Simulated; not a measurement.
Given:

```
CELL_PARAMETERS angstrom
      0.05456     3.19072     3.19072
      3.19072     0.05456     3.19072
      3.24528     3.24528     0.00000
ATOMIC_POSITIONS crystal
  K  0.00000 0.00000 0.00000
  Cl 0.50000 0.50000 0.50000
```

No spin polarisation.

Computed with PBE (PAW; 420 eV plane waves; no SOC). Γ-centred 9×9×9 mesh, Fermi–Dirac width 0.05 eV.

### Question
Estimate the pressure (mean of the normal stresses, compression positive).

### Answer
0.00 GPa.

### Question
What electron mass does the calculation give?

### Answer
0.45 mₑ (at Γ).

The levels and masses belong to the bands next to the band gap. The cells carry an imposed strain or load. Effective masses come from finite differences of ±0.01 Å⁻¹. No phonon test of stability was made. The cell was made from KCl in the rock salt structure (space group Fm-3m, No. 225) by this change: tensor shear ε_xy = +1.71 %.
